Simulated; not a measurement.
# HfMnF6, magnetic orders

Start from HfMnF6 (space group Fm-3m, No. 225; ferromagnetic; a cell from a computed database, its experimental status unchecked).

```
HfMnF6
1.0
    0.00000     4.11856     4.11856
    4.11856     0.00000     4.11856
    4.11856     4.11856     0.00000
Hf Mn F
1 1 6
Direct
  0.50000   0.50000   0.50000
  0.00000   0.00000   0.00000
  0.74270   0.25730   0.25730
  0.25730   0.74270   0.74270
  0.25730   0.74270   0.25730
  0.74270   0.25730   0.74270
  0.25730   0.25730   0.74270
  0.74270   0.74270   0.25730
```

Each order is relaxed in cell and atoms; arrows give the starting signs on the magnetic atoms.

Level of theory: PBEsol+U (U_eff on d states: Mn 3.90 eV), no spin-orbit coupling.

Notes on the quantities. energy relative to the base: σ→0; to 0.01 eV only: unlike meshes or grids.

```json
[
 {"variant": "base", "band gap": "4.92 eV", "volume per atom": "17.47 Å³", "energy relative to the base": "0 meV/atom"},
 {"variant": "↑↓ start, q = (0, 1/2, 1/2), 16 atoms", "band gap": "5.06 eV", "volume per atom": "17.47 Å³", "energy relative to the base": "0 meV/atom"},
 {"variant": "non-magnetic", "band gap": "zero", "volume per atom": "15.65 Å³", "energy relative to the base": "+0.61 eV/atom"},
 {"variant": "↑↓ start, q = (0, 0, 1/2), 16 atoms", "band gap": "5.34 eV", "volume per atom": "17.47 Å³", "energy relative to the base": "0 meV/atom"}
]
```

The magnetic state is the one reached from the starting moments; the real material's order can differ, and small cells can't hold many antiferromagnetic ones. With Hf present, leaving out spin-orbit coupling can change the band edges. Whether these cells are dynamically stable was not tested. Where the two band edges lie in opposite spin channels, the gap is a spin-flip gap. Spin-polarised in the final run: ↑↓ start, q = (0, 1/2, 1/2), 16 atoms, base and ↑↓ start, q = (0, 0, 1/2), 16 atoms; the other runs are not. Only the non-magnetic run is metallic; it lies far above the magnetic ones, so its zero gap and smaller volume don't describe the stable state at this level. The U values are a database's picks, fitted on other projectors than the ortho-atomic ones used here.
